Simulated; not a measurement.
A stack in vacuum: GaN-ML (1×1) on WS2 (1×1), started at antiparallel, no shift (WS2 trigonal-prismatic (1H); facing Ga atop S, held by symmetry; GaN-ML a predicted or substrate-bound sheet, here free; layers strained to one cell).

Values marked by level come from PBE+D3(BJ) (plane waves to 420 eV, PAW); PBE+D3(BJ) with spin-orbit coupling (plane waves to 420 eV, PAW); HSE06 (plane waves to 420 eV, PAW). Geometries and values that name no level are of the first. Values not marked SOC have no spin–orbit coupling. Its k-point mesh 12×12×1, Fermi–Dirac width 0.01 eV. HSE06 ran on meshes of its own (9×9×1); its edges and gaps are taken over the mesh and over extra points off it, mostly where PBE has its edges. A dipole correction is on.

Problem. Predict its spacing, binding, gap and band alignment.

Solution. The gap between facing atomic planes comes out as 3.09 Å and the step of the vacuum level across the stack (top less bottom) comes out as +0.27 eV. The in-plane strain of GaN-ML against the same sheet relaxed alone is -1.5 %, the interaction energy of the frozen layers is -28.9 meV/Å² and the interaction energy without the D3 term at this geometry is +2.3 meV/Å². The PBE gap over the mesh and listed points off it comes out as 1.37 eV, direct and the valence and conduction edges under the vacuum level of the lower face is 5.15 and 3.78 eV. The HSE06 gap at the same geometry is 2.04 eV. The PBE+SOC gap at the same geometry comes out as 1.33 eV, the valence and conduction offsets, upper less lower, from the shift of the potential inside the sheets is +0.58 and +1.09 eV and the pair of offsets from the separate layers' vacuum levels is +0.51 and +1.02 eV. The alignment is type II (staggered).
